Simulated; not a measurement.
Reference: ZnS (F-43m), PBE with spin-orbit coupling, rigid bands (plane waves, PAW); axes and stresses refer to this cell.

```xyz
2
Lattice="0.0000 2.6783 2.6783 2.6783 0.0000 2.6783 2.6783 2.6783 0.0000" Properties=species:S:1:pos:R:3 pbc="T T T"
Zn     0.0000     0.0000     0.0000
S      1.3391     1.3391     1.3391
```

- Seebeck coefficient, n-type 1e19 cm⁻³: -109 μV/K
- Seebeck coefficient, p-type 1e19 cm⁻³: 385 μV/K
- band gap: 2.21 eV

Task: After one change the values are Seebeck coefficient, n-type 1e19 cm⁻³ -106 μV/K; Seebeck coefficient, p-type 1e19 cm⁻³ 256 μV/K; band gap 1.94 eV. Name the change that produced these shifts.
A) biaxial stress in (001) of -3 GPa (compression positive)
B) biaxial stress in (111) of -2 GPa (compression positive)
C) hydrostatic pressure of 6 GPa (compression positive)
D) biaxial stress in (111) of -1 GPa (compression positive)

Result: A, biaxial stress in (001) of -3 GPa (compression positive)

Seebeck coefficients are for the stated density at 300 K, with one relaxation time for all states and whether or not that doping can be reached. Stresses and pressures are the targets of the relaxation.  The structure type is held under load, also where the real crystal would transform.
